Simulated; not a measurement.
# Sn (model structure, started from the Si type, R-3, No. 148, 8 atoms in the primitive rhombohedral cell; a and c are those of the hexagonal cell): properties by level of theory

| level (code) | lattice parameter a (Å) | c axis length (Å) | cohesive energy (eV/atom) |
|---|---|---|---|
| LDA | 11.189 | 6.510 | 3.90 |
| PBE | 11.506 | 6.734 | [?] |
| PBEsol | 11.286 | [?] | [?] |
| r²SCAN | [?] | 6.728 | 3.16 |

Complete the blanks.


- PBE, cohesive energy (eV/atom): 3.09
- PBEsol, c axis length (Å): 6.565
- PBEsol, cohesive energy (eV/atom): 3.50
- r²SCAN, lattice parameter a (Å): 11.384

The program's density-functional and Hartree–Fock values are scalar-relativistic unless marked +SOC, with PAW data made under PBE.

Free atoms are spin-polarised, in the lowest state found; at levels without +SOC their spin–orbit coupling is left out.

The computed numbers hold no vibrational or temperature effects.

A model structure was made by putting elements into a prototype or built by hand; it is no filed structure, need not be a known phase, and can be a saddle point held by its symmetry.
